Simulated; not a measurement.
A computed series for Si: element substitutions

The reference is Si (space group Ia-3, No. 206).

Si is modelled in the cubic space group Ia-3 (No. 206), Pearson symbol cI16. Cell: a = 6.658 Å, b = 6.658 Å, c = 6.658 Å, α = 90.00°, β = 90.00°, γ = 90.00°. Si on 16c is coordinated by 4 Si at 2.341–2.395 Å (tetrahedral). (Neighbours: up to the widest gap in distance over summed covalent radii, below 1.35, at either atom.)
(The calculation used a cell of 8 atoms; values per cell refer to that cell.)

Each row replaces one element on all its sites; cell and atoms are relaxed.

All numbers come from PBE (PAW; 420 eV plane waves; without spin-orbit coupling), earlier PAW set.

```tsv
change	volume per atom	space group
base	18.45 Å³	Ia-3 (No. 206)
Si → Ru	(withheld)	Ia-3 (No. 206)
Si → P	18.55 Å³	Ia-3 (No. 206)
Si → V	15.50 Å³	Ia-3d (No. 230)
```

Problem. Some entries are withheld; estimate them.

Solution. 
- Si → Ru, volume per atom: 17.51 Å³

Stability against distortions was not tested. As relaxed here, Ru, P and V are hypothetical phases, not in the database extracts checked. Seeded moments were not kept for Si → V. All final runs are without spin polarisation. This is not the structure that Si has at room temperature and ambient pressure.
